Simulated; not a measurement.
Structures of equal composition on the (000-1) surface of 4H silicon carbide (C plane on top): (√3x√3)R30° B adatom at H3; (√3x√3)R30° B adatom at T4. The slabs share one bottom face, and each structure is named by its start. These are constructed structures in small cells; real faces may alloy, dewet or reconstruct in larger ones, and not all known structures of the face are among them. Slabs of about 11 Å, Fermi-Dirac smearing of 0.025 eV. Bottom of the slabs: H caps. Relaxed from the named starts with such symmetry as they have, on meshes of like density; energies extrapolated to zero smearing; spin only where a row says so; no spin-orbit coupling, no U. Brackets mark spin-polarised runs, whose order is one that fits the cell. Where a second, spin-polarised start was run, the lower counts.

Level of theory: r2SCAN, at the PBE geometry (plane waves to 500 eV, PAW).

Q: Rank these by energy per 1x1 cell (lowest first), as r2SCAN, at the PBE geometry gives it.

A: (√3x√3)R30° B adatom at H3 (0.000 eV, gap 2.25 eV on the mesh), (√3x√3)R30° B adatom at T4 (0.297 eV, gap 2.31 eV on the mesh)
